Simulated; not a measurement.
**By hand: energy of the free Sb(1 0 -1 -2) layer (cell A) over Sb (R-3m)**

Subject: the energy of the free Sb(1 0 -1 -2) layer (cell A) over Sb (R-3m). Reaction: 4 Sb (R-3m) → cell A. The sign is products less reactants. The value is per atom of the right-hand side.

A: a layer of Sb (R-3m), 4 atoms, rectangular cell of 4.32 × 4.45 Å (19.2 Å²), symmetry Pmna, 2.8 Å thick under 17 Å of vacuum, in-plane vectors held at the crystal's; planes from bottom to top: Sb2 × 2; all atoms within 0.5 Å of the crystal's sites, so no reconstruction; spin state with PBE: run without spin.

Setting: static, neutral cells (PAW) whose structures rest at the PBE+D3(BJ) level. The program runs with its default PAW set. Other levels take these structures. The lattices are those relaxed with PBE+D3(BJ), so at other levels the solids can be strained, which adds to the spread. Spin-orbit coupling is left out.

Total energies of the cells in eV, at zero smearing width. They compare only within one column; the weights balance every element.

```
cell                    atoms  weight    PBE+D3(BJ)           LDA
----------------------  -----  ------  ------------  ------------
A: Sb(1 0 -1 -2) layer      4      +1  -25938.70231  -25342.47319
Sb (R-3m)                   2      −2  -12969.91376  -12671.64415
```

PBE+D3(BJ): (-25938.70231) − 2 × (-12969.91376) = 1.125 eV; dividing by 4 atoms gives 281 meV/atom.

LDA: (-25342.47319) − 2 × (-12671.64415) = 0.815 eV; dividing by 4 atoms gives 204 meV/atom.
